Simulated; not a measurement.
Input and output of a self-consistent single point for YCo2B2C (I4/mmm, 6 atoms in the cell) (unnamed code)

Level of theory: PBEsol, PAW files made with PBE (plane waves; the unnamed code).

Input:

Unnamed-code input:
```yaml
crystal:
  lattice:
    - [-1.76886000, 1.76886000, 5.18613000]
    - [1.76886000, -1.76886000, 5.18613000]
    - [1.76886000, 1.76886000, -5.18613000]
  atoms:
    - { symbol: Y, position: [0.50000000, 0.50000000, 0.00000000] }
    - { symbol: Co, position: [0.75000000, 0.25000000, 0.50000000], spin: 3.0 }
    - { symbol: Co, position: [0.25000000, 0.75000000, 0.50000000], spin: 3.0 }
    - { symbol: B, position: [0.14547000, 0.14547000, 0.00000000] }
    - { symbol: B, position: [0.85453000, 0.85453000, 0.00000000] }
    - { symbol: C, position: [0.00000000, 0.00000000, 0.00000000] }
basis:
  ecutwfc: 420.0
kpoints:
  mp_grid: { grid: [7, 7, 7] }
hamiltonian:
  xc: pbesol
  pseudopotentials: { paw: { folder: ./paw }, kind: paw }
magnetization:
  spin_polarized: true
scf:
  occupations: { method: fermi_dirac, width: 0.1 }
output:
  forces: true
  eigenvalues: true
  stress: true
```

The program printed (abridged):

```
WARN dft: RAYON_NUM_THREADS=1 ignored (pool sized by the plan → 1); use --threads N
basis.fft_grid_basis auto: the FFT boxes are laid along the combinations [[1, 0, 1], [0, 1, 1], [0, 0, 1]] of the cell's own vectors, 3.538, 3.538 and 5.758 Å …
Pseudopotentials: kind: paw
Pseudopotential: Y, paw, valence charge 11
Pseudopotential: Co, paw, valence charge 17
Pseudopotential: B, paw, valence charge 3
Pseudopotential: C, paw, valence charge 4
Crystal: 6 atoms, lattice volume = 64.907 Å³
Basis set: ecut = 420 eV, 1289 PW (Γ), FFT grids on a1+a3, a2+a3, a3, exchange–correlation on 48×48×80 points (8 copies of the dense FFT grid, shifted against one another)
Bands: 37, of which v1, the nominal top of the filled ones, is band 28 counted from 1 (27 counted from 0)
Symmetry: 16 space group operations
Space group: I4/mmm (ITA 139), of the structure as read, at distance tolerance 4.0e-5 Å
Magnetic group: BNS 139.531 (UNI 1191), of the structure as read, at distance tolerance 4.0e-5 Å
k-points: 40 of 343
PAW frozen core: Y, regenerated for the run's functional, and the local potential with it
PAW frozen core: Co, regenerated for the run's functional, and the local potential with it
PAW frozen core: B, regenerated for the run's functional, and the local potential with it
PAW frozen core: C, regenerated for the run's functional, and the local potential with it
Initial density: superposition of atomic densities (chi_scale 0.1, normalization cell, long waves kept (reshape's long-wave potential 0.01 eV rms))
Starting moments: Σ|m| = 6 μB on 2 of 6 sites
Initial wavefunctions: pseudopotential atomic-orbital guess
Eigensolver: davidson
Functional: x = pbesol(κ = 0.804, μ = 0.12345679012345678), c = pbesol(β = 0.046)
SCF iter   1: F=—  HF=-14541.000627 eV  |F-HF|=—  |Δ(HF+E_count)|=         —  Δρ=2.35e-1 (↑2.35e-1 ↓7.71e-2)  dr2=2.35e1  dr2_m=1.28e1  M=1.628 μB ∫|m|=2.417 μB  β_m=0.30  ethr=3.10e-3  ⟨swp⟩=5.5  Hψ=10431  notcnv=0  defer=2
Mixer restart at iter 1: flushing history
all-band conjugate gradients solve this SCF's bands
preconditioner: auto → Kerker (q_TF=auto, 2.654 Å⁻¹)
spin=Collinear: Kerker preconditioning applied to the charge; magnetization (m = ρ↑ − ρ↓) channel mixes plain (no charge-response kernel on spin).
SCF iter   2: F=—  HF=-14534.294507 eV  |F-HF|=—  |Δ(HF+E_count)|=    6.71e0  Δρ=1.28e-1 (↑1.10e-1 ↓1.28e-1)  dr2=1.86e0  dr2_m=8.07e0  M=1.346 μB ∫|m|=1.991 μB  β_m=0.44  ethr=3.10e-3  ⟨swp⟩=3.0  Hψ=6860  notcnv=0  defer=117
   [... lines left out ...]
SCF iter  14: F=—  HF=-14536.080832 eV  |F-HF|=—  |Δ(HF+E_count)|=   3.89e-8  Δρ=5.11e-6 (↑4.05e-6 ↓5.11e-6)  dr2=4.62e-8  dr2_m=2.47e-10  M=-0.000 μB ∫|m|=0.000 μB  β_m=0.80  ethr=2.88e-10  ⟨swp⟩=2.2  Hψ=4006  notcnv=0  defer=143
SCF iter  15: F=—  HF=-14536.080832 eV  |F-HF|=—  |Δ(HF+E_count)|=   5.78e-9  Δρ=1.42e-6 (↑1.42e-6 ↓5.44e-7)  dr2=2.28e-9  dr2_m=2.14e-10  M=-0.000 μB ∫|m|=0.000 μB  β_m=0.90  ethr=8.40e-11  ⟨swp⟩=8.2  Hψ=10900  notcnv=0
SCF iter  16: F=—  HF=-14536.080832 eV  |F-HF|=—  |Δ(HF+E_count)|=  3.47e-10  Δρ=5.03e-7 (↑2.43e-7 ↓5.03e-7)  dr2=4.08e-10  dr2_m=1.42e-11  M=0.000 μB ∫|m|=0.000 μB  β_m=0.91  ethr=4.14e-12  ⟨swp⟩=3.0  Hψ=6419  notcnv=0
SCF iter  17: F=-14536.080832 eV  HF=-14536.080832 eV  |F-HF|=1.27e-10  |Δ(HF+E_count)|=  7.46e-11  Δρ=2.64e-7 (↑1.89e-7 ↓2.64e-7)  dr2=1.32e-10  dr2_m=1.20e-12  M=0.000 μB ∫|m|=0.000 μB  ethr=1.00e-12  ⟨swp⟩=1.0  Hψ=6858  notcnv=0
SCF 1 converged in 17 iterations: F = -14536.080832 eV  dr2 = 1.32e-10
Crystal: 6 atoms, lattice volume = 64.907 Å³
Starting moments: Σ|m| = 7 μB on 3 of 6 sites
SCF iter   1: F=—  HF=-14536.405848 eV  |F-HF|=—  |Δ(HF+E_count)|=         —  Δρ=1.49e-1 (↑1.49e-1 ↓5.33e-2)  dr2=1.93e1  dr2_m=3.25e0  M=3.501 μB ∫|m|=4.099 μB  β_m=0.30  ethr=3.10e-3  ⟨swp⟩=5.4  Hψ=10431  notcnv=0  defer=1
preconditioner: auto → Kerker (q_TF=auto, 2.654 Å⁻¹)
spin=Collinear: Kerker preconditioning applied to the charge; magnetization (m = ρ↑ − ρ↓) channel mixes plain (no charge-response kernel on spin).
SCF iter   2: F=—  HF=-14535.486664 eV  |F-HF|=—  |Δ(HF+E_count)|=   9.19e-1  Δρ=1.69e-1 (↑5.87e-2 ↓1.69e-1)  dr2=8.01e0  dr2_m=7.10e0  M=1.917 μB ∫|m|=2.602 μB  β_m=0.30  ethr=3.10e-3  ⟨swp⟩=3.0  Hψ=6702  notcnv=0  defer=118
SCF iter   3: F=—  HF=-14535.387744 eV  |F-HF|=—  |Δ(HF+E_count)|=   9.89e-2  Δρ=8.40e-2 (↑7.09e-2 ↓8.40e-2)  dr2=1.17e0  dr2_m=3.39e0  M=1.899 μB ∫|m|=2.687 μB  β_m=0.30  ethr=3.10e-3  ⟨swp⟩=2.1  Hψ=5052  notcnv=0  defer=135
SCF iter   4: F=—  HF=-14535.505884 eV  |F-HF|=—  |Δ(HF+E_count)|=   1.18e-1  Δρ=7.44e-2 (↑6.32e-2 ↓7.44e-2)  dr2=3.48e-1  dr2_m=2.79e0  M=1.564 μB ∫|m|=2.330 μB  β_m=0.30  ethr=2.13e-3  ⟨swp⟩=2.3  Hψ=4755  notcnv=0  defer=135
SCF iter   5: F=—  HF=-14535.660226 eV  |F-HF|=—  |Δ(HF+E_count)|=   1.54e-1  Δρ=6.37e-2 (↑5.17e-2 ↓6.37e-2)  dr2=2.00e-1  dr2_m=1.98e0  M=1.365 μB ∫|m|=2.114 μB  β_m=0.30  ethr=6.33e-4  ⟨swp⟩=2.0  Hψ=4059  notcnv=0  defer=133
SCF iter   6: F=—  HF=-14535.775170 eV  |F-HF|=—  |Δ(HF+E_count)|=   1.15e-1  Δρ=4.65e-2 (↑4.59e-2 ↓4.65e-2)  dr2=2.43e-2  dr2_m=1.27e0  M=1.268 μB ∫|m|=1.976 μB  β_m=0.30  ethr=3.63e-4  ⟨swp⟩=1.5  Hψ=3254  notcnv=0  defer=134
SCF iter   7: F=—  HF=-14535.867788 eV  |F-HF|=—  |Δ(HF+E_count)|=   9.26e-2  Δρ=4.02e-2 (↑4.02e-2 ↓3.24e-2)  dr2=3.86e-2  dr2_m=7.83e-1  M=1.212 μB ∫|m|=1.876 μB  β_m=0.30  ethr=4.42e-5  ⟨swp⟩=2.0  Hψ=4483  notcnv=0  defer=134
   [... lines left out ...]
spin-set hold released at iteration 8 (site moments contracting)
iter 20 did not close the SCF: its close was put off for a magnetic moment that had not settled (scf_convergence_deferred on its scf_iter line)
WARN: the starting moments were not kept: the SCF closed with an absolute magnetisation of 1.8e-5 μB, where they sum to 6 μB in size (2 sites) …
Absolute magnetization: 0.0000 μB (∫|ρ↑−ρ↓|, with the PAW one-centre terms)
Free energy (F): -14536.080832 eV
Fermi energy:    13.888592 eV
   [... lines left out ...]
--- Stress (GPa, compression-positive) ---
       -7.857011      -0.000000      -0.000000
       -0.000000      -7.857011      -0.000000
        0.000000       0.000000      -5.599394
  P = ⅓ Tr σ = -7.1045 GPa (-71.045 kbar)
  The stress holds the Pulay correction. Without it, at fixed plane waves, as pw.x and ABINIT print it: P = -7.2397 GPa
--- Band table (eV; the first three rows and the last of 80) ---
  k-point 0 ↑: bands = ["-80.2790", "-80.2430", "-43.8478", "-43.8478", "-43.6945", "-43.6945", "-43.5776", "-43.5422", "-27.7440", "-7.8604", "-7.7201", "-7.7201", "0.8360", "5.7831", "5.7990", "9.2901", "10.3501", "10.3501", "11.2029", "12.2859", [...]
  k-point 1 ↑: bands = ["-80.2756", "-80.2463", "-43.8517", "-43.8163", "-43.7274", "-43.6917", "-43.5742", "-43.5454", "-27.7321", "-7.8379", "-7.8301", "-7.7918", "1.2311", "5.7433", "6.1990", "9.5024", "9.6117", "10.2733", "11.4103", "11.5713", [...]
  k-point 2 ↑: bands = ["-80.2679", "-80.2539", "-43.8603", "-43.8010", "-43.7452", "-43.6853", "-43.5666", "-43.5528", "-27.7055", "-8.0071", "-7.9501", "-7.7904", "1.7062", "5.8036", "7.1058", "9.1558", "10.0696", "10.0746", "10.2233", "11.5629", [...]
  k-point 39 ↓: bands = ["-80.2772", "-80.2447", "-43.8408", "-43.8402", "-43.7027", "-43.7021", "-43.5758", "-43.5439", "-27.7376", "-7.8655", "-7.8274", "-7.7061", "1.2620", "4.3644", "8.4000", "8.7346", "10.3706", "10.7597", "10.7882", "10.8840", [...]
```

The run converged, with 39 iterations in all over 2 SCF loops.

The starting cell comes from a database of computed structures (which also holds hypothetical and non-ambient phases and stackings), without a prior relaxation at this level. The starting moments vanished: the run ended non-magnetic, which need not be the lowest state. The program warned that a starting moment was not kept. With a pressure of about -7 GPa the cell is away from its equilibrium volume at this level. The unnamed code's pressure includes its estimate of the finite-basis (Pulay) stress.
